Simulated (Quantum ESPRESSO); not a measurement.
## Variants of one calculation on La2Mg (R32, 6 atoms in the cell)

```xyz
6
Lattice="3.1083 1.7946 5.8938 -3.1083 1.7946 5.8938 0.0000 -3.5892 5.8938" Properties=species:S:1:pos:R:3 pbc="T T T"
La    -2.1074     0.0609     5.8938
La     1.0009    -1.8555     5.8938
La     1.1065     1.7946     5.8938
La     0.0000     0.0000     8.8406
Mg     0.0000     0.0000    14.7221
Mg     0.0000     0.0000     2.9591
```

Base run A: LDA (PZ), GBRV 1.5 ultrasoft (LDA) pseudopotentials in Quantum ESPRESSO, self-consistent single point.

Its settings: ecutwfc = 40 Ry; ecutrho = 200 Ry; occupations = smearing; smearing = fd; degauss = 0.0073499 Ry; potentials = {La: la_lda_v1.uspp.F.UPF, Mg: mg_lda_v1.4.uspp.F.UPF}; K_POINTS = automatic 5 5 5 0 0 0; conv_thr = 1e-10 Ry.

The starting cell comes from a database of computed structures (which also holds hypothetical and non-ambient phases and stackings), without a prior relaxation at this level.

ΔF is the free energy per atom less that of run A. A dash stands where there is no value to compare (another energy zero or no entropy term, no result, no spin, no clean gap, or a mesh too coarse for one). Total energies depend on the potentials, the functional and any Hubbard or dispersion term, so they are compared only between runs that share all of them.

Runs:
- B: degauss: 0.0073499 Ry → 0.036749 Ry
- C: K_POINTS: automatic 5 5 5 0 0 0 → automatic 3 3 3 0 0 0
- D: degauss: 0.0073499 Ry → 0.02205 Ry; K_POINTS: automatic 5 5 5 0 0 0 → automatic 3 3 3 0 0 0
- E: conv_thr: 1e-10 Ry → 7.3e-05 Ry
- F: ecutrho: 200 Ry → 120 Ry
- G: diagonalization: default → rmm-davidson
- H: mixing_ndim: default → 12
- I: ecutwfc: 40 Ry → 50 Ry; ecutrho: 200 Ry → 400 Ry; pseudopotentials: {La: la_lda_v1.uspp.F.UPF, Mg: mg_lda_v1.4.uspp.F.UPF} → {La: La.GGA-PBE-paw-v1.0.UPF, Mg: Mg.pbe-n-kjpaw_psl.0.3.0.UPF}; input_dft: default → wc [Wu-Cohen GGA]

```json
[
 {"run": "A", "ΔF (meV/atom)": "0.00", "pressure (GPa)": "-2.88", "largest force (eV/Å)": "0.129", "k-points": "19", "valence electrons": "64"},
 {"run": "B", "ΔF (meV/atom)": "-496.4", "pressure (GPa)": "-1.28", "largest force (eV/Å)": "0.032", "k-points": "19", "valence electrons": "64"},
 {"run": "C", "ΔF (meV/atom)": "-1.71", "pressure (GPa)": "-2.86", "largest force (eV/Å)": "0.095", "k-points": "6", "valence electrons": "64"},
 {"run": "D", "ΔF (meV/atom)": "-175.9", "pressure (GPa)": "-2.17", "largest force (eV/Å)": "0.016", "k-points": "6", "valence electrons": "64"},
 {"run": "E", "ΔF (meV/atom)": "0.08", "pressure (GPa)": "-3.19", "largest force (eV/Å)": "0.106", "k-points": "19", "valence electrons": "64"},
 {"run": "F", "ΔF (meV/atom)": "0.25", "pressure (GPa)": "-2.89", "largest force (eV/Å)": "0.129", "k-points": "19", "valence electrons": "64"},
 {"run": "G", "ΔF (meV/atom)": "0.00", "pressure (GPa)": "-2.88", "largest force (eV/Å)": "0.128", "k-points": "19", "valence electrons": "64"},
 {"run": "H", "ΔF (meV/atom)": "0.00", "pressure (GPa)": "-2.88", "largest force (eV/Å)": "0.128", "k-points": "19", "valence electrons": "64"},
 {"run": "I", "ΔF (meV/atom)": "–", "pressure (GPa)": "-1.55", "largest force (eV/Å)": "0.128", "k-points": "19", "valence electrons": "48"}
]
```

Run I against A: The pressure goes from -2.88 to -1.55 GPa and the largest force hardly changes (0.129 to 0.128 eV/Å).

Run E against A: The free energy is nearly the same (within 1 meV/atom), the pressure goes from -2.88 to -3.19 GPa and the largest force goes from 0.129 to 0.106 eV/Å.
